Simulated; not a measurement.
The parent structure is BP in the zinc blende structure (space group F-43m, No. 216; a = 4.520 Å). Axes: x, y, z lie along the cube axes.

Levels (PAW): PBEsol (420 eV, no SOC); r2SCAN (500 eV, no SOC).

Its gap is 1.11 eV with PBEsol and 1.40 eV with r2SCAN.

It is then changed as follows: tensile biaxial strain of 1.74 % in the plane normal to [111], as in epitaxy on a mismatched substrate; the out-of-plane cell vector and the atoms relax.

With PBEsol the gap becomes 1.03 eV.

Q: If the r2SCAN correction stayed the same, what would the r2SCAN gap be, and what does the r2SCAN run give?

A: A rigid correction of +0.29 eV gives 1.32 eV. The r2SCAN run gives 1.31 eV, so the two effects roughly add.

Single points use the geometry relaxed with PBEsol. No phonon test of stability was made.
